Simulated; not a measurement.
## ReB2 (P6₃/mmc, No. 194): properties by level of theory

| level (code) | equilibrium lattice constant a (Å) | c axis length (Å) |
|---|---|---|
| LDA | 2.873 | 7.416 |
| PBEsol | 2.890 | 7.455 |
| PBE-D3(BJ) | 2.887 | 7.462 |
| r²SCAN | 2.902 | 7.463 |
| r²SCAN-D4 | 2.895 | 7.449 |
| r²SCAN+rVV10 | 2.897 | 7.458 |

The program's density-functional and Hartree–Fock values are scalar-relativistic unless marked +SOC, with PAW data made under PBE.

The program is a first-principles code.
